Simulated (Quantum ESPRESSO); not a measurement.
Input and output of a self-consistent single point for ZrGeMo (Pnma, 12 atoms in the cell) (Quantum ESPRESSO)

Computed with PBEsol, PSlibrary PAW (PBE) pseudopotentials (plane waves; Quantum ESPRESSO 7.5).

Input:

```fortran
&CONTROL
  calculation = 'scf'
  prefix = 'scf'
  outdir = './work'
  pseudo_dir = './'
  tprnfor = .true.
  tstress = .true.
/
&SYSTEM
  ibrav = 8
  A = 7.0721000000
  B = 3.5959100000
  C = 8.3592400000
  nat = 12
  ntyp = 3
  ecutwfc = 55
  ecutrho = 330
  occupations = 'smearing'
  smearing = 'marzari-vanderbilt'
  degauss = 0.0099958
  input_dft = 'pbesol'
/
&ELECTRONS
  conv_thr = 1.0d-9
  mixing_beta = 0.7
/
ATOMIC_SPECIES
Zr    91.2240  Zr.pbe-spn-kjpaw_psl.1.0.0.UPF
Ge    72.6300  Ge.pbe-n-kjpaw_psl.1.0.0.UPF
Mo    95.9500  Mo.pbe-spn-kjpaw_psl.1.0.0.UPF
ATOMIC_POSITIONS {angstrom}
Zr    3.8653269760    0.8989775000    1.4021789176
Zr    3.2067730240    2.6969325000    6.9570610824
Zr    6.7428230240    2.6969325000    5.5817989176
Zr    0.3292769760    0.8989775000    2.7774410824
Ge    5.3214016450    0.8989775000    7.1927916504
Ge    1.7506983550    2.6969325000    1.1664483496
Ge    5.2867483550    2.6969325000    3.0131716504
Ge    1.7853516450    0.8989775000    5.3460683496
Mo    4.4417738470    0.8989775000    4.6814251772
Mo    2.6303261530    2.6969325000    3.6778148228
Mo    6.1663761530    2.6969325000    0.5018051772
Mo    0.9057238470    0.8989775000    7.8574348228
K_POINTS {automatic}
4 8 3  1 1 1
```

Log, with long lists cut:

```
     file Zr.pbe-spn-kjpaw_psl.1.0.0.UPF: wavefunction(s)  4S 4P renormalized
     file Mo.pbe-spn-kjpaw_psl.1.0.0.UPF: wavefunction(s)  4S 4D renormalized
     G-vector sticks info
     --------------------
     sticks:   dense  smooth     PW     G-vecs:    dense   smooth      PW
     Sum        2387    1587    445               145237    79005   11915

     bravais-lattice index     =            8
     lattice parameter (alat)  =      13.3643  a.u.
     unit-cell volume          =    1434.5662 (a.u.)^3
     number of atoms/cell      =           12
     number of atomic types    =            3
     number of electrons       =       120.00
     number of Kohn-Sham states=           72
     kinetic-energy cutoff     =      55.0000  Ry
     charge density cutoff     =     330.0000  Ry
     scf convergence threshold =      1.0E-09
     mixing beta               =       0.7000
     number of iterations used =            8  plain     mixing
     Exchange-correlation= PBESOL
                           (   1   4  10   8   0   0   0)

     crystal axes: (cart. coord. in units of alat)
               a(1) = (   1.000000   0.000000   0.000000 )
               a(2) = (   0.000000   0.508464   0.000000 )
               a(3) = (   0.000000   0.000000   1.182003 )

     reciprocal axes: (cart. coord. in units 2 pi/alat)
               b(1) = (  1.000000  0.000000  0.000000 )
               b(2) = (  0.000000  1.966707  0.000000 )
               b(3) = (  0.000000  0.000000  0.846022 )

     ./Zr.pbe-spn-kjpaw_psl.1.0.0.UPF
     Pseudo is Projector augmented-wave + core cor, Zval = 12.0
     Shape of augmentation charge: PSQ
     Using radial grid of 1225 points,  6 beta functions with:
     Q(r) pseudized with 0 coefficients

     ./Ge.pbe-n-kjpaw_psl.1.0.0.UPF
     Pseudo is Projector augmented-wave + core cor, Zval =  4.0
     Shape of augmentation charge: PSQ
     Using radial grid of 1207 points,  4 beta functions with:
   [... lines left out ...]
         5        Ge     tau(   5) = (   0.7524500   0.1271161   1.0170659  )
         6        Ge     tau(   6) = (   0.2475500   0.3813482   0.1649366  )
         7        Ge     tau(   7) = (   0.7475500   0.3813482   0.4260646  )
         8        Ge     tau(   8) = (   0.2524500   0.1271161   0.7559379  )
         9        Mo     tau(   9) = (   0.6280700   0.1271161   0.6619569  )
        10        Mo     tau(  10) = (   0.3719300   0.3813482   0.5200456  )
        11        Mo     tau(  11) = (   0.8719300   0.3813482   0.0709556  )
        12        Mo     tau(  12) = (   0.1280700   0.1271161   1.1110469  )

     number of k points=    16  Marzari-Vanderbilt smearing, width (Ry)=  0.0100
                       cart. coord. in units 2pi/alat
        k(    1) = (   0.1250000   0.1229192   0.1410036), wk =   0.1666667
        k(    2) = (   0.1250000   0.1229192  -0.4230109), wk =   0.0833333
        k(    3) = (   0.1250000   0.3687575   0.1410036), wk =   0.1666667
   [... 13 lines left out ...]

     Dense  grid:   145237 G-vectors     FFT dimensions: (  80,  40,  96)

     Smooth grid:    79005 G-vectors     FFT dimensions: (  64,  36,  80)

     Initial potential from superposition of free atoms

     starting charge     119.9851, renormalised to     120.0000
     Self-consistent Calculation

     iteration #  1     ecut=    55.00 Ry     beta= 0.70
     Davidson diagonalization with overlap
     ethr =  1.00E-02,  avg # of iterations =  2.0

     Threshold (ethr) on eigenvalues was too large:
     Diagonalizing with lowered threshold

     Davidson diagonalization with overlap
     ethr =  4.54E-04,  avg # of iterations =  2.0

     total energy              =   -3295.68032159 Ry
     estimated scf accuracy    <       0.57447662 Ry

     iteration #  2     ecut=    55.00 Ry     beta= 0.70
     Davidson diagonalization with overlap
     ethr =  4.79E-04,  avg # of iterations =  6.4

     total energy              =   -3294.96333183 Ry
     estimated scf accuracy    <       8.01735118 Ry

     iteration #  3     ecut=    55.00 Ry     beta= 0.70
     Davidson diagonalization with overlap
     ethr =  4.79E-04,  avg # of iterations =  6.4

     total energy              =   -3295.95096382 Ry
     estimated scf accuracy    <       0.18448810 Ry

   [... 7 blocks of this kind left out ...]

     iteration # 11     ecut=    55.00 Ry     beta= 0.70
     Davidson diagonalization with overlap
     ethr =  1.29E-11,  avg # of iterations =  4.4

     total energy              =   -3295.97271091 Ry
     estimated scf accuracy    <          5.0E-09 Ry

     iteration # 12     ecut=    55.00 Ry     beta= 0.70
     Davidson diagonalization with overlap
     ethr =  4.13E-12,  avg # of iterations =  2.4
     End of self-consistent calculation

          k = 0.1250 0.1229 0.1410 (  9865 PWs)   bands (ev):

   -45.7310 -45.7308 -45.6259 -45.6258 -33.5958 -33.5912 -33.5726 -33.5677
   -20.0122 -20.0108 -19.9914 -19.9904 -19.8930 -19.8888 -19.7754 -19.7747
   -19.6552 -19.6550 -19.5348 -19.5330 -11.8289 -11.8023 -11.7701 -11.7014
   -11.6664 -11.6273 -11.6211 -11.6133 -11.5648 -11.5593 -11.5555 -11.5461
     4.7233   5.6394   6.0142   6.1144  10.0943  10.1897  10.3117  10.8049
    11.2542  11.4330  11.6623  12.2871  12.3441  12.4716  12.6120  12.8130
    12.9110  13.0826  13.4453  13.5677  13.6917  13.7646  13.8337  14.1565
    14.5751  14.6627  14.8317  15.0627  15.6743  15.7247  15.7393  15.8571
    16.0270  16.2041  16.3779  16.5934  16.8218  17.0186  17.1514  17.2819

          k = 0.1250 0.1229-0.4230 (  9856 PWs)   bands (ev):

   -45.7308 -45.7308 -45.6258 -45.6258 -33.5938 -33.5938 -33.5698 -33.5698
   -20.0115 -20.0115 -19.9909 -19.9909 -19.8909 -19.8909 -19.7751 -19.7751
   -19.6551 -19.6551 -19.5339 -19.5339 -11.8188 -11.8188 -11.7358 -11.7358
   -11.6400 -11.6400 -11.6187 -11.6187 -11.5651 -11.5651 -11.5501 -11.5501
     5.1160   5.1160   6.1037   6.1037  10.2669  10.2669  10.6187  10.6187
    11.0402  11.0402  12.1580  12.1580  12.4394  12.4394  12.6940  12.6940
    12.9056  12.9056  13.5329  13.5329  13.6674  13.6674  13.8786  13.8786
    14.4479  14.4479  15.0634  15.0634  15.6463  15.6463  16.0755  16.0755
    16.2833  16.2833  16.6197  16.6197  16.8423  16.8423  17.3028  17.3028

   [... 14 blocks of this kind left out ...]

     the Fermi energy is    15.2351 ev

!    total energy              =   -3295.97271091 Ry
     estimated scf accuracy    <          2.4E-11 Ry
     smearing contrib. (-TS)   =      -0.00032661 Ry
     internal energy E=F+TS    =   -3295.97238430 Ry

     The total energy is F=E-TS. E is the sum of the following terms:
     one-electron contribution =    -201.74528996 Ry
     hartree contribution      =     167.78828181 Ry
     xc contribution           =    -175.39266494 Ry
     ewald contribution        =    -770.06639631 Ry
     one-center paw contrib.   =   -2316.55631491 Ry

     convergence has been achieved in  12 iterations

     Forces acting on atoms (cartesian axes, Ry/au):

     atom    1 type  1   force =     0.00188047    0.00000000   -0.00010301
     atom    2 type  1   force =    -0.00188047    0.00000000    0.00010301
     atom    3 type  1   force =    -0.00188047    0.00000000   -0.00010301
     atom    4 type  1   force =     0.00188047    0.00000000    0.00010301
     atom    5 type  2   force =    -0.00030586    0.00000000    0.00150253
     atom    6 type  2   force =     0.00030586   -0.00000000   -0.00150253
     atom    7 type  2   force =     0.00030586   -0.00000000    0.00150253
     atom    8 type  2   force =    -0.00030586    0.00000000   -0.00150253
     atom    9 type  3   force =    -0.00354922    0.00000000   -0.00374526
     atom   10 type  3   force =     0.00354922   -0.00000000    0.00374526
     atom   11 type  3   force =     0.00354922   -0.00000000   -0.00374526
     atom   12 type  3   force =    -0.00354922   -0.00000000    0.00374526

     Total force =     0.011406     Total SCF correction =     0.000011

          total   stress  (Ry/bohr**3)                   (kbar)     P=      -61.05
  -0.00044587   0.00000000   0.00000000          -65.59        0.00        0.00
   0.00000000  -0.00043503   0.00000000            0.00      -64.00        0.00
   0.00000000   0.00000000  -0.00036403            0.00        0.00      -53.55

   JOB DONE.
```

The run converged in 12 iterations.

The starting cell comes from a database of computed structures (which also holds hypothetical and non-ambient phases and stackings), without a prior relaxation at this level. Spin polarisation is off. With a pressure of about -6 GPa the cell is away from its equilibrium volume at this level.

Cost on one core of a shared machine: roughly 8 min.
